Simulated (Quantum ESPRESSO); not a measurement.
# Worked example: self-consistent single point of SiRu (P2_13, 8 atoms in the cell) in Quantum ESPRESSO

Method: PBE, GBRV 1.5 ultrasoft (PBE) pseudopotentials (plane waves; Quantum ESPRESSO).

This input was run:

```fortran
&CONTROL
   calculation = 'scf'
   outdir = './tmp'
   pseudo_dir = './'
   tprnfor = .true.
   tstress = .true.
/
&SYSTEM
   ibrav = 0
   nat = 8
   ntyp = 2
   ecutwfc = 40
   ecutrho = 320
   occupations = 'smearing'
   smearing = 'fd'
   degauss = 0.00147
/
&ELECTRONS
   conv_thr = 1.0d-10
   mixing_beta = 0.3
/
ATOMIC_SPECIES
Si    28.0850  si_pbe_v1.uspp.F.UPF
Ru   101.0700  ru_pbe_v1.2.uspp.F.UPF
ATOMIC_POSITIONS {crystal}
Si    0.1624200000    0.3375800000    0.6624200000
Si    0.3375800000    0.6624200000    0.1624200000
Si    0.6624200000    0.1624200000    0.3375800000
Si    0.8375800000    0.8375800000    0.8375800000
Ru    0.8705900000    0.6294100000    0.3705900000
Ru    0.6294100000    0.3705900000    0.8705900000
Ru    0.3705900000    0.8705900000    0.6294100000
Ru    0.1294100000    0.1294100000    0.1294100000
K_POINTS {automatic}
6 6 6  0 0 0
CELL_PARAMETERS {angstrom}
   4.7985340000     0.0000000000     0.0000000000
   0.0000000000     4.7985340000     0.0000000000
   0.0000000000     0.0000000000     4.7985340000
```

Output (repeated stretches shortened):

```
     Message from routine setup:
     using ibrav=0 with symmetry is DISCOURAGED, use correct ibrav instead
     G-vector sticks info
     --------------------
     sticks:   dense  smooth     PW     G-vecs:    dense   smooth      PW
     Sum        2093    1049    305                72359    25533    4139

     bravais-lattice index     =            0
     lattice parameter (alat)  =       9.0679  a.u.
     unit-cell volume          =     745.6282 (a.u.)^3
     number of atoms/cell      =            8
     number of atomic types    =            2
     number of electrons       =        80.00
     number of Kohn-Sham states=           48
     kinetic-energy cutoff     =      40.0000  Ry
     charge density cutoff     =     320.0000  Ry
     scf convergence threshold =      1.0E-10
     mixing beta               =       0.3000
     number of iterations used =            8  plain     mixing
     Exchange-correlation= SLA  PW   PBE  PBE
                           (   1   4   3   4   0   0   0)

     crystal axes: (cart. coord. in units of alat)
               a(1) = (   1.000000   0.000000   0.000000 )
               a(2) = (   0.000000   1.000000   0.000000 )
               a(3) = (   0.000000   0.000000   1.000000 )

     reciprocal axes: (cart. coord. in units 2 pi/alat)
               b(1) = (  1.000000  0.000000  0.000000 )
               b(2) = (  0.000000  1.000000  0.000000 )
               b(3) = (  0.000000  0.000000  1.000000 )

     ./si_pbe_v1.uspp.F.UPF
     Pseudo is Ultrasoft + core correction, Zval =  4.0
     Using radial grid of  899 points,  6 beta functions with:
     Q(r) pseudized with  8 coefficients,  rinner =    0.900   0.900   0.900
                                                       0.900   0.900

     ./ru_pbe_v1.2.uspp.F.UPF
     Pseudo is Ultrasoft + core correction, Zval = 16.0
     Using radial grid of  967 points,  6 beta functions with:
     Q(r) pseudized with  8 coefficients,  rinner =    1.300   1.300   1.300
                                                       1.300   1.300

     atomic species   valence    mass     pseudopotential
     Si                4.00    28.08500     Si( 1.00)
     Ru               16.00   101.07000     Ru( 1.00)

     12 Sym. Ops. (no inversion) found ( 9 have fractional translation)

   Cartesian axes

     site n.     atom                  positions (alat units)
         1        Si     tau(   1) = (   0.1624200   0.3375800   0.6624200  )
         2        Si     tau(   2) = (   0.3375800   0.6624200   0.1624200  )
         3        Si     tau(   3) = (   0.6624200   0.1624200   0.3375800  )
         4        Si     tau(   4) = (   0.8375800   0.8375800   0.8375800  )
         5        Ru     tau(   5) = (   0.8705900   0.6294100   0.3705900  )
         6        Ru     tau(   6) = (   0.6294100   0.3705900   0.8705900  )
         7        Ru     tau(   7) = (   0.3705900   0.8705900   0.6294100  )
         8        Ru     tau(   8) = (   0.1294100   0.1294100   0.1294100  )

     number of k points=    24  Fermi-Dirac smearing, width (Ry)=  0.0015
                       cart. coord. in units 2pi/alat
        k(    1) = (   0.0000000   0.0000000   0.0000000), wk =   0.0092593
        k(    2) = (   0.0000000   0.0000000   0.1666667), wk =   0.0555556
        k(    3) = (   0.0000000   0.0000000   0.3333333), wk =   0.0555556
   [... 21 lines left out ...]

     Dense  grid:    72359 G-vectors     FFT dimensions: (  54,  54,  54)

     Smooth grid:    25533 G-vectors     FFT dimensions: (  40,  40,  40)

     Initial potential from superposition of free atoms

     starting charge      75.9973, renormalised to      80.0000

     negative rho (up, down):  3.084E-01 0.000E+00

     Self-consistent Calculation

     iteration #  1     ecut=    40.00 Ry     beta= 0.30
     Davidson diagonalization with overlap
     ethr =  1.00E-02,  avg # of iterations =  2.3

     negative rho (up, down):  3.077E-01 0.000E+00

     total energy              =    -814.23656406 Ry
     estimated scf accuracy    <       7.77310393 Ry

     iteration #  2     ecut=    40.00 Ry     beta= 0.30
     Davidson diagonalization with overlap
     ethr =  9.72E-03,  avg # of iterations =  2.0

     negative rho (up, down):  3.063E-01 0.000E+00

     total energy              =    -815.76778893 Ry
     estimated scf accuracy    <       0.52698732 Ry

     iteration #  3     ecut=    40.00 Ry     beta= 0.30
     Davidson diagonalization with overlap
     ethr =  6.59E-04,  avg # of iterations =  1.6

     negative rho (up, down):  3.054E-01 0.000E+00

     total energy              =    -815.76740993 Ry
     estimated scf accuracy    <       0.09786550 Ry

   [... 9 blocks of this kind left out ...]

     iteration # 13     ecut=    40.00 Ry     beta= 0.30
     Davidson diagonalization with overlap
     ethr =  3.38E-12,  avg # of iterations =  2.0

     negative rho (up, down):  3.046E-01 0.000E+00

     total energy              =    -815.78403471 Ry
     estimated scf accuracy    <          1.3E-10 Ry

     iteration # 14     ecut=    40.00 Ry     beta= 0.30
     Davidson diagonalization with overlap
     ethr =  1.64E-13,  avg # of iterations =  3.0

     negative rho (up, down):  3.046E-01 0.000E+00

     End of self-consistent calculation

          k = 0.0000 0.0000 0.0000 (  3191 PWs)   bands (ev):

   -55.6263 -55.5881 -55.5881 -55.5881 -25.8343 -25.8343 -25.8343 -25.6916
   -25.6460 -25.6460 -25.6460 -25.5184 -25.5184 -25.4683 -25.4683 -25.4683
     4.9729   8.9565   8.9565   8.9565  11.9338  11.9338  11.9338  12.7447
    12.7980  12.7980  12.7980  13.5728  13.5728  13.5728  13.5821  13.5821
    14.8020  14.8020  14.8020  16.5502  16.5502  16.5502  16.7294  16.7294
    17.9357  17.9357  17.9357  19.9266  19.9266  19.9266  21.2255  21.2255

          k = 0.0000 0.0000 0.1667 (  3170 PWs)   bands (ev):

   -55.6244 -55.5943 -55.5875 -55.5844 -25.8510 -25.8377 -25.8089 -25.6989
   -25.6708 -25.6538 -25.6118 -25.5168 -25.5100 -25.4750 -25.4748 -25.4653
     5.1608   8.3108   8.9998   9.4213  11.2715  12.0822  12.3842  12.4293
    12.4655  12.8945  13.3966  13.4826  13.5378  13.6178  13.7051  13.7128
    14.5442  14.8769  15.0770  16.1468  16.2146  16.6256  16.7232  16.9690
    17.5688  17.8158  18.4373  19.6117  19.8547  20.0893  20.7672  21.2498

   [... 22 blocks of this kind left out ...]

     the Fermi energy is    17.0855 ev

!    total energy              =    -815.78403471 Ry
     estimated scf accuracy    <          7.5E-12 Ry
     smearing contrib. (-TS)   =      -0.00000930 Ry
     internal energy E=F+TS    =    -815.78402541 Ry

     The total energy is F=E-TS. E is the sum of the following terms:
     one-electron contribution =    -271.73612929 Ry
     hartree contribution      =     181.87207672 Ry
     xc contribution           =    -121.53586805 Ry
     ewald contribution        =    -604.38410479 Ry

     convergence has been achieved in  14 iterations

     negative rho (up, down):  3.046E-01 0.000E+00

     Forces acting on atoms (cartesian axes, Ry/au):

     atom    1 type  1   force =     0.00291532   -0.00291532    0.00291532
     atom    2 type  1   force =    -0.00291532    0.00291532    0.00291532
     atom    3 type  1   force =     0.00291532    0.00291532   -0.00291532
     atom    4 type  1   force =    -0.00291532   -0.00291532   -0.00291532
     atom    5 type  2   force =     0.00583345   -0.00583345    0.00583345
     atom    6 type  2   force =    -0.00583345    0.00583345    0.00583345
     atom    7 type  2   force =     0.00583345    0.00583345   -0.00583345
     atom    8 type  2   force =    -0.00583345   -0.00583345   -0.00583345

     Total force =     0.022591     Total SCF correction =     0.000003

     negative rho (up, down):  3.046E-01 0.000E+00
          total   stress  (Ry/bohr**3)                   (kbar)     P=      -90.09
  -0.00061244   0.00000000   0.00000000          -90.09        0.00        0.00
   0.00000000  -0.00061244   0.00000000            0.00      -90.09        0.00
   0.00000000   0.00000000  -0.00061244            0.00        0.00      -90.09

   JOB DONE.
```

The run converged in 14 iterations.

The starting cell comes from a database of computed structures (which also holds hypothetical and non-ambient phases and stackings), without a prior relaxation at this level. Its lattice was rescaled by a random factor within 2.5 % of one. Spin polarisation is off. With a pressure of about -9 GPa the cell is away from its equilibrium volume at this level.

Cost on one core of a shared machine: roughly 2 min.
